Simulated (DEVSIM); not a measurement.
Structure: Co/Ta2O5/n-Si capacitor, at 300 K.

```
layer (left to right)  material  thickness (nm)  Nd (cm⁻³)
---------------------  --------  --------------  ---------
1                         Ta2O5            13.0          -
2                            Si             660     7.5e17
```

Metal gate on the left, work function 5 eV. Fixed charge at the semiconductor interface -5.6e11 cm⁻² (in units of +e); interface traps 9.8e10 cm⁻² eV⁻¹, uniform in energy, neutral level at 0.5 of the gap above the valence band.

The device is made up for the run: typed textbook-type constants, with dimensions and the other settings drawn at random. Values at 300 K; Nc and Nv go as T^1.5, mobilities as T to minus their exponent, the gap by Varshni's rule with the affinity fixed.

| parameter | Ta2O5 | Si |
|---|---|---|
| gap (eV) | 4.4 | 1.124 |
| affinity (eV) | 3.3 | 4.05 |
| permittivity | 24 | 11.7 |
| Nc (cm⁻³) | - | 2.86e19 |
| Nv (cm⁻³) | - | 3.1e19 |
| Varshni α (eV/K) | - | 0.000473 |
| Varshni β (K) | - | 636 |

Simulated with DEVSIM: 1D Poisson equation in equilibrium, Boltzmann statistics, complete ionisation; no quantum confinement or tunnelling. Metal contacts follow the ideal Schottky-Mott rule: no Fermi-level pinning, no interface dipoles.

The temperature was swept, all else fixed.

```csv
temperature (K),minimum of the low-frequency capacitance (μF/cm²),flat-band voltage (V),threshold voltage (band bending 2φF) (V)
250,(withheld),0.94,(withheld)
300,0.253,0.92,-0.32
350,0.265,0.89,-0.28
400,0.278,0.87,-0.23
450,0.292,0.84,-0.18
500,0.314,0.82,-0.12
```

Question: Fill in the missing entries.

Answer: 
- 250, minimum of the low-frequency capacitance (μF/cm²): 0.246
- 250, threshold voltage (band bending 2φF) (V): -0.36
